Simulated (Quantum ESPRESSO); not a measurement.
**Convergence test for Zn3CdSe4 (Amm2, 8 atoms in the cell)**

```
CELL_PARAMETERS angstrom
      4.13955     0.00000     0.00000
      0.00000     4.14356     5.86367
      0.00000    -4.14356     5.86367
ATOMIC_POSITIONS crystal
  Zn 0.00000 0.99982 0.99982
  Zn 0.50000 0.99909 0.50065
  Zn 0.50000 0.50065 0.99909
  Cd 0.00000 0.50114 0.50114
  Se 0.50000 0.36324 0.36324
  Se 0.00000 0.36982 0.89146
  Se 0.00000 0.89146 0.36982
  Se 0.50000 0.87477 0.87477
```

Level of theory: PBEsol, GBRV 1.5 ultrasoft (PBESOL) pseudopotentials (plane waves; Quantum ESPRESSO).

The starting cell comes from a database of computed structures (which also holds hypothetical and non-ambient phases and stackings), without a prior relaxation at this level. In the base run, with a pressure of about -3 GPa the cell is away from its equilibrium volume at this level.

Held fixed: ecutwfc = 50 Ry; ecutrho = 250 Ry; occupations = smearing; smearing = gaussian; degauss = 0.00147 Ry; potentials = {Zn: zn_pbesol_v1.uspp.F.UPF, Cd: cd_pbesol_v1.uspp.F.UPF, Se: se_pbesol_v1.uspp.F.UPF}; conv_thr = 1e-11 Ry.

ΔF is the free energy per atom less that of the last row (automatic 11 7 7 0 0 0).

```csv
K_POINTS,ΔF (meV/atom),pressure (GPa),largest force (eV/Å),gap on the mesh (eV),k-points,iterations
automatic 1 1 1 0 0 0,1548.5,7.25,1.907,–,1,18
automatic 2 1 1 0 0 0,274.6,-2.01,0.581,–,2,14
automatic 5 3 3 0 0 0,3.2,-3.24,0.014,0.694,12,14
automatic 6 4 4 0 0 0,0.84,-3.25,0.012,0.696,28,14
automatic 7 4 4 0 0 0,0.50,-3.25,0.012,0.696,28,14
automatic 8 5 5 0 0 0,0.15,-3.25,0.011,0.696,45,14
automatic 9 6 6 0 0 0,0.05,-3.25,0.011,0.697,65,14
automatic 11 7 7 0 0 0,0.00,-3.25,0.011,0.697,96,14
```

Pressure within 0.1 GPa of the last row: from K_POINTS = automatic 5 3 3 0 0 0 on; the one before it is off by 1.2 GPa. The value it settles on is -3.25 GPa at this level of theory and with the other settings as held.

Gap on the mesh within 0.01 eV of the last row: from K_POINTS = automatic 5 3 3 0 0 0 on.

The gap is read on the k-point mesh of the run and can differ from the gap over the whole zone at this level.
